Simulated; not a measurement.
What 3 layers does to hypothetical CsCl type TaAs

Base system: TaAs in the CsCl type structure (space group Pm-3m, No. 221; a = 3.178 Å; a hypothetical phase, not in the database extracts checked). Axes: x, y, z lie along the cube axes.

Modification: a free-standing slab of 3 layers (6 atoms, 2 a layer) is cut normal to [110], with 15 Å of vacuum and the in-plane cell held at bulk.

All numbers come from PBEsol (PAW, without spin-orbit coupling). k-mesh 15×10×1 (Γ-centred); smearing 0.05 eV (Fermi–Dirac), for the changed cell.

| quantity | base | changed | shift |
|---|---|---|---|
| shortest interatomic distance | 2.752 Å | 2.597 Å | -0.155 Å |
| band gap | zero | zero | – |
| excess energy per area of both faces (slab less bulk energy over the cell's area: twice a surface energy) (uncertain by up to 0.07 J/m²) | – | 2.9 J/m² | – |
| change of the spacing d12 (from the mean height of Ta and As in the outer layer, which buckles) from its bulk value of 2.247 Å | – | -2.4 % | – |

Cost of the whole job for the changed cell (relaxation, final SCF and bands): roughly 80 core-seconds.

Slab and bulk use different k-meshes, which limits the precision of the excess energy. No phonon test of stability was made. The final runs are not spin-polarised. The density of states at the Fermi level is 0.41 states/eV per atom in the bulk and 0.95 in the slab; magnetic states were not tried.
